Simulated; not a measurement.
**Step by step: formation energy of LaSb (rock salt, Fm-3m) from the elements**

We look at the formation energy of LaSb (rock salt, Fm-3m) from the elements. Reaction: La (P6₃/mmc) + Sb (R-3m) → LaSb (rock salt). Negative: the products are lower in energy. The value is per atom of the solid.

LaSb (rock salt, Fm-3m), 2 atoms in the cell; this is a cell from a database of computed structures that this text hasn't matched to a measured one. Conventional cell: a = b = c = 6.4660 Å, α = β = γ = 90.00°.

Method: PAW, neutral cells at 0 K with nuclei at rest, on structures from PBE+D3(BJ). The program runs with its default PAW set. Other levels take these structures. The lattices are those relaxed with PBE+D3(BJ), so at other levels the solids can be strained. A dispersion term (D3(BJ), or D4 for r2SCAN) was computed beside these levels and is taken off wherever the name lacks it. Spin-orbit coupling is left out.

Total energies of the cells in eV, at zero smearing width. They compare only within one column; the weights balance every element.

```json
[
 {"cell": "LaSb (rock salt)", "atoms": "2", "weight": "+4", "r2SCAN": "-12766.84456"},
 {"cell": "La (P6₃/mmc)", "atoms": "4", "weight": "−1", "r2SCAN": "-25058.64298"},
 {"cell": "Sb (R-3m)", "atoms": "2", "weight": "−2", "r2SCAN": "-12998.22837"}
]
```

r2SCAN: 4 × (-12766.84456) − (-25058.64298) − 2 × (-12998.22837) = -12.279 eV; dividing by 8 atoms gives -1.53 eV/atom.

What follows from the r2SCAN value: A formula unit of LaSb has 2 atoms, so it forms with -1.5348 × 2 = -3.070 eV, or -296.2 kJ/mol at 96.485 kJ/mol per eV.
